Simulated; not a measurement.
A periodic model of partly ordered In9Ga9Zn9O34 on rock-salt TiN (001): The frame is taken from a snapshot of dynamics held at 300 K (mean kinetic temperature of the stretch 338 K), run with the CHGNet potential and a short-range wall. O and N atoms were pushed apart under 1.9 Å during the dynamics, to hinder bonds among them. The film was packed at a set density and make-up, and crystal atoms are held in the hot stages. The stretch lasted under a few ps.

```
Ga9In9Ti32Zn9N32O34
1.0
    8.49380     0.00000     0.00000
    0.00000     8.49380     0.00000
    0.00000     0.00000    20.77123
N Ti In Ga Zn O
32 32 9 9 9 34
Direct
  0.21530   0.23372   0.01448
  0.96406   0.97790   0.00618
  0.22272   0.72887   0.00823
  0.96807   0.48662   0.00910
  0.71747   0.23243   0.01279
  0.47125   0.99353   0.01232
  0.72735   0.74008   0.01443
  0.46938   0.49793   0.01016
  0.22445   0.98524   0.10923
  0.96280   0.24206   0.11237
  0.22645   0.48096   0.10694
  0.97219   0.72654   0.10783
  0.71629   0.98109   0.11478
  0.47561   0.24876   0.11315
  0.72208   0.48669   0.11337
  0.47925   0.74196   0.11273
  0.22570   0.23688   0.21188
  0.97823   0.99657   0.21852
  0.22727   0.71964   0.21330
  0.98620   0.48843   0.21615
  0.73930   0.23921   0.21903
  0.48683   0.98744   0.21835
  0.72405   0.74419   0.21898
  0.47625   0.48174   0.21352
  0.21843   0.96472   0.31477
  0.98229   0.25280   0.31517
  0.24012   0.47060   0.31060
  0.99360   0.73783   0.31446
  0.73165   0.98046   0.32197
  0.50067   0.22699   0.31259
  0.73908   0.47998   0.31501
  0.47594   0.73311   0.32232
  0.96597   0.22367   0.00598
  0.20491   0.98865   0.00634
  0.98367   0.73687   0.99951
  0.22044   0.48243   0.00192
  0.46643   0.23270   0.00739
  0.72568   0.99272   0.00705
  0.47435   0.73887   0.00684
  0.72032   0.49529   0.00922
  0.96063   0.98915   0.11617
  0.22052   0.24220   0.10895
  0.97209   0.48307   0.11135
  0.21434   0.74020   0.11498
  0.47768   0.98311   0.11314
  0.71493   0.23939   0.11155
  0.48726   0.48647   0.11338
  0.71403   0.75079   0.10877
  0.97573   0.24591   0.21708
  0.23733   0.97698   0.21626
  0.98005   0.73496   0.20940
  0.24276   0.47311   0.21245
  0.49581   0.22501   0.21302
  0.72751   0.98912   0.22967
  0.46768   0.72498   0.21921
  0.72905   0.48694   0.21407
  0.98311   0.98165   0.32359
  0.23205   0.21812   0.31901
  0.99033   0.49973   0.32218
  0.22142   0.71980   0.32775
  0.47760   0.97670   0.32023
  0.73455   0.24313   0.32499
  0.47018   0.47464   0.32288
  0.73695   0.73501   0.31822
  0.67413   0.34899   0.74453
  0.19514   0.61831   0.51302
  0.85906   0.22943   0.59126
  0.63123   0.52949   0.59334
  0.74346   0.98904   0.45104
  0.10332   0.40218   0.64136
  0.87126   0.08063   0.83641
  0.20241   0.98923   0.48076
  0.70849   0.73081   0.86026
  0.49422   0.72640   0.43594
  0.95488   0.46531   0.89995
  0.21829   0.44066   0.81579
  0.54284   0.86124   0.58554
  0.56118   0.95786   0.73637
  0.90766   0.80370   0.61091
  0.44242   0.23101   0.62245
  0.47342   0.97913   0.89609
  0.44072   0.64330   0.73027
  0.76550   0.48544   0.44512
  0.92319   0.55456   0.72879
  0.10341   0.33034   0.46562
  0.19426   0.00409   0.62393
  0.49473   0.27423   0.45055
  0.57527   0.33159   0.85954
  0.25079   0.71674   0.88056
  0.23499   0.14029   0.80000
  0.98955   0.14037   0.72548
  0.81206   0.44360   0.54019
  0.96851   0.99607   0.41483
  0.25793   0.74644   0.42312
  0.72535   0.73086   0.42094
  0.99598   0.95249   0.66867
  0.95764   0.70847   0.90448
  0.78810   0.65987   0.65555
  0.27825   0.21856   0.42107
  0.48398   0.75369   0.90973
  0.08849   0.80882   0.55527
  0.51423   0.49658   0.41617
  0.20230   0.49345   0.90617
  0.60725   0.58622   0.78385
  0.23240   0.95942   0.91397
  0.49416   0.33216   0.54457
  0.37873   0.01863   0.57218
  0.58755   0.13220   0.68002
  0.50070   0.82003   0.67034
  0.71866   0.23552   0.41921
  0.74395   0.92090   0.55653
  0.50663   0.95988   0.42013
  0.24475   0.19855   0.66827
  0.95509   0.25126   0.91437
  0.99748   0.46258   0.80910
  0.06837   0.17498   0.52972
  0.45991   0.20230   0.91536
  0.70533   0.98630   0.90856
  0.99515   0.49371   0.41449
  0.41086   0.98619   0.80334
  0.72580   0.49855   0.91596
  0.49264   0.68932   0.53281
  0.26249   0.66494   0.77831
  0.51567   0.45857   0.67486
  0.73997   0.89906   0.78232
```

Computed with PBE, scalar-relativistic without spin-orbit coupling (plane waves to 420 eV, PAW). Sampling: a 2×2×1 Γ-centred mesh; Fermi-Dirac width 0.1 eV; no spin polarisation.

What static pressure (without the ions' kinetic part) does the frame have on this sampling and cutoff?

-20.0 kbar

Give the DFT forces beside those of the CHGNet potential, and the mean absolute difference of the components.


| atom | Fx | Fy | Fz | Fx CHGNet | Fy CHGNet | Fz CHGNet |
|---|---|---|---|---|---|---|
| N1 | 0.05 | 0.17 | -0.85 | 0.02 | -0.09 | -0.35 |
| N2 | 0.43 | 0.81 | 0.62 | 0.31 | 0.33 | 0.85 |
| N3 | -0.09 | 0.31 | 0.65 | -0.10 | 0.16 | 0.58 |
| N4 | 0.48 | -0.25 | 0.07 | 0.20 | -0.21 | 0.14 |
| N5 | -0.13 | 0.42 | 0.35 | -0.04 | 0.20 | 0.46 |
| N6 | 0.18 | -0.78 | 0.28 | -0.02 | -0.39 | 0.27 |
| N7 | -0.77 | 0.00 | -0.41 | -0.29 | -0.09 | -0.23 |
| N8 | 0.30 | -0.86 | 0.05 | 0.07 | -0.37 | 0.33 |
| N9 | -0.53 | -0.07 | 0.42 | -0.31 | -0.16 | 0.48 |
| N10 | 0.95 | -0.74 | -0.37 | 0.48 | -0.61 | -0.14 |
| N11 | -0.33 | 0.70 | 0.35 | -0.20 | 0.46 | 0.24 |
| N12 | -0.03 | 1.25 | 0.26 | 0.06 | 0.77 | 0.37 |
| N13 | 0.77 | 1.42 | -0.66 | 0.60 | 0.99 | -0.11 |
| N14 | -0.58 | -1.46 | -0.82 | -0.37 | -1.01 | -0.30 |
| N15 | 0.66 | 0.42 | -0.62 | 0.48 | 0.18 | -0.17 |
| N16 | -1.01 | -0.65 | -0.24 | -0.82 | -0.27 | 0.08 |
| N17 | 0.53 | -1.14 | 0.97 | 0.46 | -0.91 | 0.50 |
| N18 | -0.06 | -0.95 | -0.29 | 0.10 | -0.60 | -0.46 |
| N19 | -0.12 | 1.11 | 0.76 | 0.00 | 0.87 | 0.30 |
| N20 | -0.52 | 0.00 | -0.48 | -0.45 | 0.31 | -0.40 |
| N21 | -0.91 | -0.41 | -0.20 | -0.73 | -0.08 | -0.38 |
| N22 | -0.86 | -1.11 | 0.26 | -0.75 | -0.58 | -0.12 |
| N23 | 0.26 | -0.62 | 0.05 | 0.23 | -0.58 | -0.19 |
| N24 | 0.89 | -0.19 | 1.07 | 0.86 | 0.06 | 0.58 |
| N25 | 1.35 | 1.34 | 0.31 | 0.85 | 0.78 | -0.21 |
| N26 | 0.58 | -1.48 | -0.05 | 0.49 | -0.96 | -0.12 |
| N27 | -0.49 | 0.60 | 1.19 | -0.16 | 0.27 | 0.51 |
| N28 | -1.67 | -0.28 | 0.06 | -0.82 | 0.00 | -0.21 |
| N29 | 0.06 | 0.35 | -0.28 | 0.02 | 0.07 | -0.08 |
| N30 | -1.92 | 0.44 | 0.55 | -1.11 | 0.24 | 0.08 |
| N31 | -0.31 | 0.81 | -0.13 | -0.12 | 0.47 | -0.28 |
| N32 | 0.18 | -0.85 | -1.15 | 0.20 | -0.35 | -0.82 |
| Ti33 | -0.14 | 0.50 | -0.26 | -0.09 | 0.20 | -0.07 |
| Ti34 | 0.98 | -0.45 | -1.24 | 0.44 | -0.25 | -0.88 |
| Ti35 | -0.94 | 0.00 | -0.03 | -0.32 | -0.01 | -0.22 |
| Ti36 | 0.53 | 0.28 | 0.72 | 0.28 | 0.12 | 0.47 |
| Ti37 | 0.45 | 0.40 | -0.32 | 0.13 | 0.23 | -0.11 |
| Ti38 | -0.19 | -0.39 | -0.47 | -0.04 | -0.06 | -0.32 |
| Ti39 | -0.66 | -0.25 | 0.40 | -0.21 | -0.25 | 0.31 |
| Ti40 | -0.49 | -0.61 | 0.05 | -0.19 | -0.16 | 0.01 |
| Ti41 | 0.80 | -0.26 | -0.11 | 0.47 | 0.02 | -0.12 |
| Ti42 | 0.16 | -0.96 | 1.41 | 0.00 | -0.36 | 0.41 |
| Ti43 | -0.28 | 0.21 | 0.09 | 0.16 | 0.11 | -0.15 |
| Ti44 | 1.01 | -0.40 | -1.23 | 0.49 | -0.25 | -0.70 |
| Ti45 | -0.48 | 0.68 | 0.19 | -0.53 | 0.31 | -0.11 |
| Ti46 | 1.13 | -0.72 | 0.25 | 0.57 | -0.27 | 0.02 |
| Ti47 | -1.22 | 0.71 | -0.54 | -0.82 | 0.48 | -0.48 |
| Ti48 | 1.55 | -1.49 | 1.46 | 0.73 | -0.87 | 0.60 |
| Ti49 | 0.27 | -0.46 | -0.25 | 0.37 | -0.25 | 0.02 |
| Ti50 | -0.78 | 0.58 | -0.79 | -0.46 | 0.29 | -0.21 |
| Ti51 | 0.07 | 0.05 | 0.89 | -0.15 | 0.02 | 0.45 |
| Ti52 | -1.19 | 0.54 | -0.35 | -0.84 | 0.20 | -0.15 |
| Ti53 | -1.14 | 1.32 | 0.68 | -0.58 | 0.52 | 0.33 |
| Ti54 | 0.31 | -0.31 | -3.22 | 0.42 | -0.07 | -1.33 |
| Ti55 | 1.05 | 1.32 | -0.65 | 0.48 | 0.46 | 0.03 |
| Ti56 | -0.13 | 0.21 | 0.41 | 0.15 | 0.20 | 0.45 |
| Ti57 | 0.41 | -0.09 | 0.70 | 0.15 | 0.12 | 0.29 |
| Ti58 | 0.16 | 0.89 | 0.25 | -0.01 | 0.28 | 0.35 |
| Ti59 | -0.51 | -1.65 | 0.90 | -0.25 | -0.73 | 0.19 |
| Ti60 | 1.17 | 1.47 | -0.32 | 0.57 | 0.47 | -0.18 |
| Ti61 | -0.06 | 0.13 | 0.59 | -0.02 | -0.01 | 0.59 |
| Ti62 | 0.44 | 0.45 | 0.39 | 0.29 | 0.15 | 0.10 |
| Ti63 | 1.45 | 0.36 | 0.08 | 0.64 | 0.19 | 0.04 |
| Ti64 | 0.20 | -1.07 | 1.10 | -0.13 | -0.39 | 0.66 |
| In65 | 0.46 | -1.13 | -0.21 | 0.05 | -0.20 | -0.24 |
| In66 | 0.00 | -1.83 | 0.13 | 0.12 | -1.12 | 0.06 |
| In67 | -0.48 | -1.22 | -0.52 | 0.17 | -0.19 | -0.34 |
| In68 | -0.35 | -0.32 | -1.32 | -0.30 | -0.32 | -0.99 |
| In69 | 0.45 | -0.67 | 0.21 | 0.30 | -0.42 | 0.09 |
| In70 | 0.94 | 1.03 | -0.01 | 0.24 | 0.30 | 0.23 |
| In71 | -0.06 | 0.59 | 0.65 | -0.13 | 0.01 | 0.44 |
| In72 | -0.57 | 0.71 | -0.88 | -0.44 | 0.56 | -0.40 |
| In73 | 0.55 | -0.61 | 0.14 | 0.60 | -0.29 | 0.12 |
| Ga74 | 0.55 | -0.27 | -0.42 | 0.38 | -0.19 | -0.52 |
| Ga75 | -0.37 | 1.38 | -0.26 | -0.21 | 1.01 | -0.11 |
| Ga76 | 0.56 | -0.76 | -1.08 | 0.34 | -0.02 | -0.78 |
| Ga77 | -0.75 | 1.66 | -0.92 | -0.54 | 1.12 | -0.81 |
| Ga78 | 0.28 | 1.39 | 0.25 | 0.05 | 1.08 | 0.28 |
| Ga79 | 0.23 | 1.40 | -0.29 | 0.03 | 0.95 | -0.20 |
| Ga80 | -0.17 | -0.57 | -0.16 | -0.02 | -0.27 | -0.46 |
| Ga81 | -1.37 | 1.16 | -0.39 | -1.04 | 0.90 | -0.28 |
| Ga82 | 0.87 | -0.60 | -0.71 | 0.16 | -0.50 | -0.64 |
| Zn83 | 0.43 | 0.29 | 0.17 | 0.22 | 0.15 | 0.11 |
| Zn84 | -0.22 | 0.15 | -0.32 | -0.32 | 0.11 | -0.29 |
| Zn85 | -0.08 | 0.59 | -0.32 | -0.26 | 0.48 | -0.34 |
| Zn86 | -1.25 | -0.83 | 0.24 | -1.03 | -0.77 | 0.23 |
| Zn87 | -0.54 | 0.10 | 0.55 | -0.43 | 0.03 | 0.45 |
| Zn88 | 0.46 | 0.36 | 0.39 | 0.21 | 0.36 | 0.21 |
| Zn89 | -0.26 | 1.46 | -0.07 | -0.32 | 0.85 | -0.27 |
| Zn90 | 0.64 | 0.10 | 0.18 | 0.37 | -0.20 | 0.09 |
| Zn91 | -0.24 | -0.37 | -0.54 | 0.07 | -0.18 | -0.32 |
| O92 | 0.47 | 0.27 | -1.10 | 0.67 | 0.10 | -0.73 |
| O93 | 1.32 | -0.27 | -0.15 | 0.96 | -0.21 | 0.10 |
| O94 | 0.29 | 0.37 | 0.55 | 0.18 | 0.02 | 0.32 |
| O95 | -0.42 | -0.10 | -0.45 | -0.17 | -0.03 | -0.15 |
| O96 | 0.49 | -0.08 | -0.47 | 0.20 | -0.11 | -0.36 |
| O97 | -0.14 | 0.05 | 0.51 | -0.10 | 0.00 | 0.32 |
| O98 | 1.00 | 0.17 | 0.07 | 0.91 | -0.03 | -0.07 |
| O99 | -0.52 | -0.66 | -0.67 | -0.15 | -0.34 | -0.50 |
| O100 | -0.28 | -0.02 | 0.12 | -0.13 | -0.12 | -0.12 |
| O101 | -0.33 | 0.97 | 0.22 | -0.46 | 0.72 | 0.10 |
| O102 | -0.40 | 0.17 | -0.48 | -0.24 | 0.23 | -0.27 |
| O103 | 0.13 | 0.20 | 0.56 | 0.21 | 0.01 | 0.18 |
| O104 | 0.20 | 0.68 | 0.66 | 0.11 | 0.26 | 0.42 |
| O105 | 0.56 | -0.36 | 0.05 | 0.40 | -0.39 | 0.22 |
| O106 | -0.04 | -0.35 | 1.32 | -0.17 | -0.14 | 1.13 |
| O107 | 0.80 | -0.55 | -0.69 | 0.68 | -0.33 | -0.43 |
| O108 | 0.06 | 0.34 | 0.13 | -0.12 | 0.36 | 0.25 |
| O109 | -1.07 | -1.37 | 1.65 | -0.63 | -1.00 | 1.38 |
| O110 | -0.23 | 0.07 | 0.11 | -0.17 | 0.12 | 0.17 |
| O111 | 0.22 | 0.16 | 0.21 | 0.07 | -0.57 | 0.22 |
| O112 | -0.77 | -0.11 | 0.41 | -0.48 | -0.07 | 0.29 |
| O113 | 0.61 | 0.69 | 0.10 | 0.73 | 0.88 | -0.05 |
| O114 | 0.08 | -1.09 | 0.14 | 0.12 | -0.63 | 0.38 |
| O115 | -0.72 | 0.59 | -0.30 | -0.32 | 0.13 | -0.26 |
| O116 | -0.07 | -0.45 | 0.42 | -0.04 | -0.42 | 0.27 |
| O117 | -0.09 | 0.26 | 0.38 | -0.02 | 0.27 | 0.05 |
| O118 | 0.16 | -0.48 | 0.34 | 0.00 | -0.43 | 0.09 |
| O119 | -0.16 | -0.46 | -0.31 | -0.11 | -0.38 | -0.02 |
| O120 | 0.36 | 0.20 | -0.15 | 0.47 | 0.10 | -0.23 |
| O121 | -0.23 | -0.38 | -1.07 | -0.26 | -0.27 | -0.72 |
| O122 | -0.35 | 0.36 | -0.05 | -0.12 | 0.50 | -0.16 |
| O123 | -0.32 | -1.09 | 0.67 | -0.02 | -0.60 | 0.75 |
| O124 | -1.60 | -0.05 | 0.30 | -1.03 | -0.17 | 0.64 |
| O125 | 0.04 | -0.20 | 0.09 | -0.07 | -0.12 | -0.02 |
(forces in eV/Å)
Mean absolute difference 0.260 eV/Å against an r.m.s. DFT component of 0.70 eV/Å.
